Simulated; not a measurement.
## A constructed model of the (0001) surface of hcp Co, ferromagnetic, a pseudomorphic layer of Mg in the fcc hollow (bottom of the slab: a bare face, its two planes held)

Level of theory: PBE (plane waves to 420 eV, PAW).

Set-up: 7 atoms, 12.5 Å thick at the start with caps and adatoms (thin: gaps and levels are the slab's own); mesh 17x17x1; 0.1 eV smearing; dipole correction on; 2 atoms held, the rest relaxed; held to the start's symmetry, so lower structures may exist; spin-polarised, started ferromagnetic; orders that need a larger cell were not tried, no spin-orbit, no U. In PBE it is, or lies within 0.01 eV a 1x1 cell of, the lowest of the 2 structures of its composition computed so far; subsurface sites and larger cells were not tried. The Mg layer is held to Co's in-plane spacing, far below that of Mg metal, so a real Mg layer would not grow this way.

The work function of the top face is 4.15 eV and the magnetic moment of the cell is 9.58 μB. The cost is very roughly 5 core-minutes.
